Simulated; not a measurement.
**(Ge,Sn): SnGe$_{3}$**

A 32-atom cell of (Ge,Sn) started in the diamond structure, site fractions Ge 0.750, Sn 0.250, short-range order -0.17 among the nearest mixed sites (0 is random, a negative value favours unlike neighbours), space group P1 at the end.

The mixing enthalpy is taken against the end members in the diamond type, relaxed in the same cell and mesh.

Calculation: PBE (plane waves to 420 eV, PAW). Scalar-relativistic, without spin–orbit coupling. Its k-point mesh 3×3×3, Fermi–Dirac width 0.01 eV.

| Property | Result |
|---|---|
| volume per atom | 26.89 Å³ |
| Ge–Ge bonds (within 1.22 times the sum of covalent radii) | 2.527 Å on average, from 2.492 to 2.573 (34) |
| Ge–Sn bonds (within 1.22 times the sum of covalent radii) | 2.666 Å on average, from 2.625 to 2.704 (28) |
| Sn–Sn bonds (within 1.22 times the sum of covalent radii) | 2.818 Å on average, from 2.805 to 2.832 (2) |
| mixing enthalpy per site of the mixed sublattice | 37 meV |
| departure of the mean lattice parameter from Vegard's line | +0.2 % |
| PBE gap over the mesh and listed points off it | closed or nearly so |

```
CELL_PARAMETERS angstrom
     -5.98117     5.98565     5.98767
      5.98851    -5.99464     6.00400
      5.98531     5.99878    -5.99667
ATOMIC_POSITIONS crystal
  Sn 0.99223 0.23816 0.74158
  Ge 0.00272 0.50334 0.51103
  Ge 0.99062 0.75437 0.25492
  Ge 0.25045 0.99747 0.75738
  Ge 0.00995 0.01528 0.00282
  Ge 0.24292 0.25856 0.49745
  Ge 0.26263 0.50569 0.26463
  Ge 0.48800 0.74030 0.73930
  Ge 0.26971 0.76420 0.00601
  Ge 0.50098 0.98655 0.49435
  Sn 0.50384 0.25106 0.24929
  Sn 0.73646 0.49083 0.73817
  Ge 0.51118 0.50181 0.99799
  Ge 0.75316 0.74916 0.50193
  Ge 0.75201 0.99806 0.25732
  Ge 0.73460 0.24452 0.98580
  Sn 0.26322 0.50860 0.01081
  Ge 0.25284 0.75185 0.75227
  Sn 0.25059 0.00409 0.50342
  Ge 0.49584 0.24918 0.98817
  Ge 0.24782 0.25701 0.25420
  Ge 0.48369 0.49942 0.74407
  Ge 0.50521 0.74659 0.50409
  Sn 0.74385 0.99531 0.99626
  Ge 0.50961 0.99629 0.25631
  Ge 0.73248 0.23181 0.73944
  Ge 0.75990 0.50942 0.49828
  Sn 0.01164 0.76251 0.00974
  Ge 0.74838 0.75063 0.25300
  Ge 0.00179 0.98844 0.74927
  Ge 0.99494 0.24990 0.49088
  Sn 0.99678 0.49959 0.24983
```
